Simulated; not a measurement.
**Response to strain in Sc**

Base system: Sc in the hcp (Mg type) structure (space group P6_3/mmc, No. 194; relaxed with 0.1 eV smearing).

```
Sc
1.0
    3.31794     0.00000     0.00000
   -1.65897     2.87342     0.00000
    0.00000     0.00000     5.18600
Sc
2
Direct
  0.66667   0.33333   0.75000
  0.33333   0.66667   0.25000
```

Cartesian axes are those of the cell as printed.

Strains are applied to the cell and any free atomic positions relax.

All numbers come from PBE, no spin-orbit coupling.

Notes on the quantities. energy relative to the base: free energy F.

```tsv
uniaxial strain ε_xx (%)	energy relative to the base (meV/atom)
-3	7.2
-2.5	5.0
-2	3.2
-1.5	?
-1	0.8
-0.5	0.2
0	0.0
```

### Question
Fit ΔE = Aε² + Bε³ (ε in %) to the rows shown and predict the withheld row.

### Answer
Least squares on the printed values gives A = 0.800 and B = -2.1e-16 meV/atom (largest residual 0.0 meV/atom); this predicts 1.8 meV/atom, and the run gives 1.8 meV/atom, in agreement.

No phonon test of stability was made. The final runs are not spin-polarised.
